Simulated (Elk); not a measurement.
**Elk run on ZnF2 (P4_2/mnm, 6 atoms in the cell): self-consistent single point**

Method: PBE, all-electron FP-LAPW, Elk's shipped species files, APW+lo basis with extra local orbitals (Elk 10.2.4).

The input file:

```
tasks
  0

xctype
  20

tforce
  .true.

rgkmax
  8.0

gmaxvr
  18.0

lmaxapw
  10

lmaxo
  8

nxlo
  2

lorbcnd
  .true.

lradstp
  2

nrmtscf
  2.0

rmtscf
  0.81

lmaxi
  4

swidth
  0.000367493

maxscl
  100

scale
  8.881712786

avec
    1.0000000000    0.0000000000    0.0000000000
    0.0000000000    1.0000000000    0.0000000000
    0.0000000000    0.0000000000    0.6659574468

sppath
  'species/'

atoms
  2
  'Zn.in'
  2
  0.0000000000  0.0000000000  0.0000000000    0.0 0.0 0.0
  0.5000000000  0.5000000000  0.5000000000    0.0 0.0 0.0
  'F.in'
  4
  0.3030000000  0.3030000000  0.0000000000    0.0 0.0 0.0
  0.8030000000  0.1970000000  0.5000000000    0.0 0.0 0.0
  0.1970000000  0.8030000000  0.5000000000    0.0 0.0 0.0
  0.6970000000  0.6970000000  0.0000000000    0.0 0.0 0.0

ngridk
  5 5 7
```

Log, with long lists cut:

```
│ Elk code version 10.2.4 │

All units are atomic (Hartree, Bohr, etc.)

│ Ground-state run starting from atomic densities │

Lattice vectors :
   8.881712786       0.000000000       0.000000000
   0.000000000       8.881712786       0.000000000
   0.000000000       0.000000000       5.914842770

Unit cell volume      :    466.5913192
Brillouin zone volume :   0.5316220068

Muffin-tin inner radius fraction :   0.1000000000E-01

Nuclei treated as point charges

Species :    1 (Zn)
 parameters loaded from : Zn.in
 name : zinc
 nuclear charge    :   -30.00000000
 electronic charge :    30.00000000
 atomic mass :    119233.3129
 muffin-tin radius :    1.944000000
 number of radial points in muffin-tin :    999
 atomic positions (lattice), magnetic fields (Cartesian) :
   1 :   0.00000000  0.00000000  0.00000000    0.00000000  0.00000000  0.00000000
   2 :   0.50000000  0.50000000  0.50000000    0.00000000  0.00000000  0.00000000

Species :    2 (F)
 parameters loaded from : F.in
 name : fluorine
 nuclear charge    :   -9.000000000
 electronic charge :    9.000000000
 atomic mass :    34631.97042
 muffin-tin radius :    1.620000000
 number of radial points in muffin-tin :    599
 atomic positions (lattice), magnetic fields (Cartesian) :
   1 :   0.30300000  0.30300000  0.00000000    0.00000000  0.00000000  0.00000000
   2 :  -0.19700000  0.19700000  0.50000000    0.00000000  0.00000000  0.00000000
   3 :   0.19700000 -0.19700000  0.50000000    0.00000000  0.00000000  0.00000000
   4 :  -0.30300000 -0.30300000  0.00000000    0.00000000  0.00000000  0.00000000

Total number of atoms per unit cell :    6

Spin treatment :
 spin-unpolarised

Number of Bravais lattice symmetries :   16
Number of crystal symmetries         :   16
Crystal has inversion symmetry
Real symmetric eigensolver will be used

k-point grid :      5     5     7
k-point offset :    0.000000000       0.000000000       0.000000000
   [... lines left out ...]
 potential will be trimmed for |G| > 2 gkmax
Constant for pseudocharge density :    9
Radial integration step length :    2

G-vector grid sizes :     54    54    35
Number of G-vectors :    45953

Maximum angular momentum used for
 APW functions                      :   10
 outer part of muffin-tin           :    8
 inner part of muffin-tin           :    4

Total nuclear charge    :   -96.00000000
Total core charge       :    32.00000000
Total valence charge    :    64.00000000
Total excess charge     :    0.000000000
Total electronic charge :    96.00000000

Effective Wigner radius, rₛ :    1.050813404

Number of empty states         :   24
Total number of valence states :   56
Total number of core states    :   32

Conduction state local-orbitals added automatically
Total number of local-orbitals :  632

Exchange-correlation functional :     20     0     0
 Perdew-Burke-Ernzerhof, Phys. Rev. Lett. 77, 3865 (1996)
 gradient requirement :    1
 generalised gradient approximation (GGA)

Smearing type :    3
 Fermi-Dirac
Smearing width :   0.3674930000E-03
Effective electronic temperature (K) :    116.0451112

Mixing type :    3
 Broyden mixing, J. Phys. A: Math. Gen. 17, L317 (1984)

Kohn-Sham potential initialised from atomic data
│ Self-consistent loop started │
│ Loop number : 1 │
 total energy                :     -4005.06592221
│ Loop number : 2 │
 total energy                :     -4004.94775178
RMS change in Kohn-Sham potential (target) :   0.7786908381     (  0.1000000000E-05)
Absolute change in total energy (target)   :   0.1181704310     (  0.1000000000E-03)
│ Loop number : 3 │
 total energy                :     -4003.75728216
RMS change in Kohn-Sham potential (target) :   0.7287197339     (  0.1000000000E-05)
Absolute change in total energy (target)   :    1.220012222     (  0.1000000000E-03)
│ Loop number : 4 │
 total energy                :     -3998.25318053
RMS change in Kohn-Sham potential (target) :   0.3397172292     (  0.1000000000E-05)
Absolute change in total energy (target)   :    5.809104687     (  0.1000000000E-03)
│ Loop number : 5 │
 total energy                :     -3993.71231035
RMS change in Kohn-Sham potential (target) :   0.1022549889     (  0.1000000000E-05)
Absolute change in total energy (target)   :    5.993146357     (  0.1000000000E-03)
   [... lines left out ...]
Absolute change in total energy (target)   :   0.1542440776E-01 (  0.1000000000E-03)
│ Loop number : 12 │
 total energy                :     -3992.04461015
RMS change in Kohn-Sham potential (target) :   0.2930398844E-05 (  0.1000000000E-05)
Absolute change in total energy (target)   :   0.4256205089E-02 (  0.1000000000E-03)
│ Loop number : 13 │
 total energy                :     -3992.04471779
RMS change in Kohn-Sham potential (target) :   0.1532219293E-05 (  0.1000000000E-05)
Absolute change in total energy (target)   :   0.9564100133E-03 (  0.1000000000E-03)
│ Loop number : 14 │
 total energy                :     -3992.04474742
RMS change in Kohn-Sham potential (target) :   0.1886480770E-06 (  0.1000000000E-05)
Absolute change in total energy (target)   :   0.2094660804E-03 (  0.1000000000E-03)
│ Loop number : 15 │
 total energy                :     -3992.04475062
RMS change in Kohn-Sham potential (target) :   0.9588893966E-07 (  0.1000000000E-05)
Absolute change in total energy (target)   :   0.4916903026E-04 (  0.1000000000E-03)
Convergence targets achieved

│ Loop number : 16 │

Energies :
 Fermi                       :     0.506377433212E-01
 sum of eigenvalues          :     -2257.52384790
 electron kinetic            :      4057.68654013
 core electron kinetic       :      3528.99245121
 Coulomb                     :     -7864.54370322
 Coulomb potential           :     -6075.03357450
 nuclear-nuclear             :     -509.636923568
 electron-nuclear            :     -8634.77998480
 Hartree                     :      1279.87320515
 Madelung                    :     -4827.02691597
 xc potential                :     -240.176813539
 exchange                    :     -181.060704697
 correlation                 :     -4.12687758690
 electron entropic           :    -0.722021567602E-12
 total energy                :     -3992.04474537

Density of states at Fermi energy :   0.2730159780E-06
 (states/Hartree/unit cell)

Estimated indirect band gap :   0.1319100165
 from k-point      1 to k-point      1
Estimated direct band gap   :   0.1319100165
 at k-point      1

Charges :
 core                        :    32.00000000
 valence                     :    64.00000000
 interstitial                :    6.853794222
 muffin-tins (core leakage)
  species :    1 (Zn)
   atom    1                 :    27.95450753     (  0.1209546903E-02)
   atom    2                 :    27.95450753     (  0.1209546903E-02)
  species :    2 (F)
   atom    1                 :    8.309297681     (  0.6091735116E-08)
   atom    2                 :    8.309297681     (  0.6091735116E-08)
   atom    3                 :    8.309297681     (  0.6091735116E-08)
   atom    4                 :    8.309297681     (  0.6091735116E-08)
 total in muffin-tins        :    89.14620578
 total calculated charge     :    95.99749186
 total charge                :    96.00000000
 error                       :   0.2508141546E-02

│ Self-consistent loop stopped │

Forces :
 species :    1 (Zn)
  atom :    1
   Hellmann-Feynman          :     0.00000000    0.00000000    0.00000000
   IBS                       :     0.00000000    0.00000000    0.00000000
   [... lines left out ...]
  atom :    2
   Hellmann-Feynman          :     0.00000000    0.00000000    0.00000000
   IBS                       :     0.00000000    0.00000000    0.00000000
   total force               :     0.00000000    0.00000000    0.00000000
   total magnitude           :     0.00000000
 species :    2 (F)
  atom :    1
   Hellmann-Feynman          :    -0.01298726   -0.01298726    0.00000000
   IBS                       :     0.01296789    0.01296789   -0.00000000
   total force               :    -0.00001936   -0.00001936   -0.00000000
   total magnitude           :     0.00002738
  atom :    2
   Hellmann-Feynman          :    -0.01298726    0.01298726    0.00000000
   IBS                       :     0.01296789   -0.01296789    0.00000000
   total force               :    -0.00001936    0.00001936    0.00000000
   total magnitude           :     0.00002738
  atom :    3
   Hellmann-Feynman          :     0.01298726   -0.01298726    0.00000000
   IBS                       :    -0.01296789    0.01296789    0.00000000
   total force               :     0.00001936   -0.00001936    0.00000000
   total magnitude           :     0.00002738
  atom :    4
   Hellmann-Feynman          :     0.01298726    0.01298726    0.00000000
   IBS                       :    -0.01296789   -0.01296789    0.00000000
   total force               :     0.00001936    0.00001936    0.00000000
   total magnitude           :     0.00002738
```

The run converged in 16 iterations. The count includes the last loop, which Elk runs after its targets are met.

The starting cell has typed, rounded lattice constants, without a prior relaxation at this level. Values depend on the basis (sphere radii, cutoffs, local orbitals), which need not be converged.

Cost on one core of a shared machine: roughly 10 min.
